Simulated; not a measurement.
## A computed series for Au: response to strain

Take Au in the fcc (Cu type) structure (space group Fm-3m, No. 225; a = 4.1579 Å; relaxed with 0.1 eV smearing) as the base. Axes: x, y, z lie along the cube axes.

Strains are applied to the cell and any free atomic positions relax; under biaxial strain the out-of-plane vector relaxes too; under stress the whole cell relaxes.

Computed with DFT with PBE, PAW potentials and a 420 eV plane-wave cutoff, no SOC, earlier PAW set.

Notes on the quantities. energy relative to the base: free energy F; pressure: mean of the normal stresses, compression positive.

```csv
change,space group,energy relative to the base,pressure,volume per atom
base,Fm-3m (No. 225),0 meV/atom,0.0 GPa,17.97 Å³
"biaxial strain +0.31 %, plane normal [111], relaxed out of plane",R-3m (No. 166),+0.1 meV/atom,-0.2 GPa,18.00 Å³
uniaxial strain ε_xx = −0.57 %,I4/mmm (No. 139),+0.3 meV/atom,0.8 GPa,17.87 Å³
uniaxial strain ε_zz = +0.55 %,I4/mmm (No. 139),+0.3 meV/atom,-0.8 GPa,18.07 Å³
"uniaxial stress, 8 GPa tension along z",I4/mmm (No. 139),+58 meV/atom,–,18.70 Å³
tensor shear ε_xz = −0.94 %,Immm (No. 71),+0.4 meV/atom,0.0 GPa,17.97 Å³
```

Stability under load was not tested beyond the relaxation. Under uniaxial stress, 8 GPa tension along z the cell changed shape so far that it is another structure.
